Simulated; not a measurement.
# ScBi in the rock salt structure (space group Fm-3m, No. 225; a cell from a computed database, its experimental status unchecked)

```
ScBi
1.0
    0.00000     3.00522     3.00522
    3.00522     0.00000     3.00522
    3.00522     3.00522     0.00000
Sc Bi
1 1
Direct
  0.50000   0.50000   0.50000
  0.00000   0.00000   0.00000
```

The values are results of r2SCAN (plane waves to 500 eV, PAW, no spin-orbit coupling), not measurements. Settings: 13×13×13 k-points, 0.05 eV Fermi–Dirac smearing.

| Quantity | Value |
|---|---|
| Volume per atom | 27.14 Å³ |
| Density | 7.77 g/cm³ |
| Band gap | zero |
| Total energy | -7276.674 eV/atom (σ→0; compares only within this code and set-up) |

No phonon test of stability was made. The final runs are not spin-polarised.

The program is a code for electronic structure.
